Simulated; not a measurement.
```
CELL_PARAMETERS angstrom
     14.50000     0.00000     0.00000
      0.00000    15.00000     0.00000
      0.00000     0.00000     5.16907
ATOMIC_POSITIONS crystal
  Ga 0.40164 0.44511 0.00873
  N  0.38562 0.43617 0.36727
  Ga 0.40164 0.55489 0.50873
  N  0.38562 0.56383 0.86727
  Ga 0.50000 0.39021 0.50873
  N  0.50000 0.37234 0.86727
  Ga 0.50000 0.60979 0.00873
  N  0.50000 0.62766 0.36727
  Ga 0.59836 0.44511 0.00873
  N  0.61438 0.43617 0.36727
  Ga 0.59836 0.55489 0.50873
  N  0.61438 0.56383 0.86727
```

Levels: PBE (plane waves to 420 eV, PAW); PBE with spin-orbit coupling; r2SCAN (plane waves to 500 eV, PAW); HSE06. Unmarked values and the geometry are of the first. Mesh 1×1×6. No spin polarisation, so a magnetic state wasn't tested. It repeats along c; a and b span vacuum. A model structure. Symmetry and one short period hold its shape; lower forms weren't sought. HSE06 ran on a 1×1×4 mesh and at PBE's edge points. Buckling under compression is shut out by symmetry and the short period.

Say what this body is, and give its properties.

Bare wurtzite GaN nanowire along [0001], 12 atoms a period. An idealised model, cut from the bulk lattice.
| Quantity | Result |
|---|---|
| largest distance between nuclei across the axis | 3.83 Å |
| energy over the bulk wurtzite GaN | +818 meV/atom |
| PBE gap | 1.40 eV, direct at Γ |
| electron mass along the axis (PBE) | 0.23 mₑ |
| hole mass along the axis (PBE) | 7.8 mₑ |
| valence and conduction edges under the vacuum level (PBE) | 5.76 and 4.37 eV |
| PBE+SOC gap at this geometry | 1.40 eV |
| r2SCAN gap at this geometry | 1.76 eV |
| HSE06 gap at this geometry | 2.57 eV |
| axial stiffness dF/dε | 50 nN |
